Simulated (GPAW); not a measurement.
Worked example: self-consistent single point of CaF2 (Fm-3m, 3 atoms in the cell) in GPAW.

Method of the run: PBE, GPAW PAW datasets PBE (gpaw-data 1.0.1) (plane waves; GPAW 25.7.0).

```xyz
3
Lattice="0.0000 2.7580 2.7580 2.7580 0.0000 2.7580 2.7580 2.7580 0.0000" Properties=species:S:1:pos:R:3 pbc="T T T"
Ca     0.0000     0.0000     0.0000
F      4.1370     4.1370     4.1370
F      1.3790     1.3790     1.3790
```

Reference input (self-consistent single point, DFT PBE, plane waves, GPAW PAW datasets PBE (gpaw-data 1.0.1)): mode = pw; ecut = 900 eV; xc = PBE; kpts = 8 8 8; mesh shift (steps) = 0 0 0; occupations.name = fermi-dirac; occupations.width = 0 eV; nbands = -6; convergence.forces = 0.001 eV/Å; convergence.bands = -4; symmetry.symmorphic = false; symmetry.tolerance = 0.0005. This run's input differs from it in these lines:

```diff
@@ -13,3 +13,3 @@
 
-calc = GPAW(mode=PW(900),
+calc = GPAW(mode=PW(1350),
             xc='PBE',
```

Output (repeated stretches shortened):

```
     iter     time        total  log10-change:
                         energy   eigst   dens  force
iter:   1 --:--:--   -18.349762   +2.06
iter:   2 --:--:--   -18.135901   +0.69  -1.18
iter:   3 --:--:--   -17.507783   +0.35  -1.23
iter:   4 --:--:--   -17.510778   -0.43  -1.48
iter:   5 --:--:--   -18.611476   +0.17  -1.48
   [... 5 lines left out ...]
iter:  11 --:--:--   -17.605276   -0.70  -1.84
iter:  12 --:--:--   -17.568688   -1.39  -2.19
iter:  13 --:--:--   -17.555832   -2.34  -2.25
iter:  14 --:--:--   -17.557811   -3.04  -2.53
iter:  15 --:--:--   -17.556442c  -2.28  -2.57
iter:  16 --:--:--   -17.552372c  -2.46  -2.58
   [... lines left out ...]
iter:  22 --:--:--   -17.552731c  -3.44  -3.70
iter:  23 --:--:--   -17.552413c  -3.73  -3.08
iter:  24 --:--:--   -17.552415c  -5.09  -4.17c
iter:  25 --:--:--   -17.552418c  -5.43  -4.46c
iter:  26 --:--:--   -17.552414c  -5.61  -4.04c
iter:  27 --:--:--   -17.552415c  -6.01  -4.67c
iter:  28 --:--:--   -17.552415c  -5.52  -4.34c
iter:  29 --:--:--   -17.552414c  -6.04  -4.36c
iter:  30 --:--:--   -17.552416c  -5.91  -4.76c
iter:  31 --:--:--   -17.552414c  -5.55  -4.22c
iter:  32 --:--:--   -17.552414c  -7.04  -4.63c
iter:  33 --:--:--   -17.552414c  -7.86c -5.53c
iter:  34 --:--:--   -17.552414c  -7.54c -5.41c -16.89c
Converged after 34 iterations.

Dipole moment: (-0.000000, -0.000000, -0.000000) |e|*Ang

Energy contributions relative to reference atoms: (reference = -23939.030803)

Kinetic:        +18.007747
Potential:      -16.452802
External:        +0.000000
XC:             -18.432324
Entropy (-ST):   +0.000000
Local:           -0.675036
SIC:             +0.000000
--------------------------
Free energy:    -17.552414
Extrapolated:   -17.552414

Showing only first 2 kpts
 Kpt  Band  Eigenvalues  Occupancy
  0    10      0.49936    2.00000
  0    11      0.49936    2.00000
  0    12      7.86460    0.00000
  0    13      9.76835    0.00000

  1    10      0.50819    2.00000
  1    11      0.50819    2.00000
  1    12      8.38798    0.00000
  1    13      9.72721    0.00000

Fermi level: 4.30784

Gap: 7.114 eV
Transition (v -> c):
   [... lines left out ...]
Direct gap: 7.365 eV
Transition at: (s=0, k=0, n=11, [0.00, 0.00, 0.00])
Energy (eV): -17.552414

Forces in eV/Ang:
  0 Ca    0.00000   -0.00000    0.00000
  1 F    -0.00000    0.00000    0.00000
  2 F    -0.00000    0.00000    0.00000

Stress tensor:
    -0.000280    -0.000000    -0.000000
    -0.000000    -0.000280    -0.000000
    -0.000000    -0.000000    -0.000280
Stress (GPa, Voigt): [-0.0449 -0.0449 -0.0449 -0.     -0.     -0.    ]
```

The run converged in 34 iterations. GPAW prints stress with tension positive. Against the reference run the free energy goes down by 36.9 meV/atom and the gap on the mesh hardly changes (7.111 to 7.114 eV).

The starting cell comes from a database of computed structures (which also holds hypothetical and non-ambient phases and stackings), without a prior relaxation at this level.

Cost on one core of a shared machine: roughly 4 min.
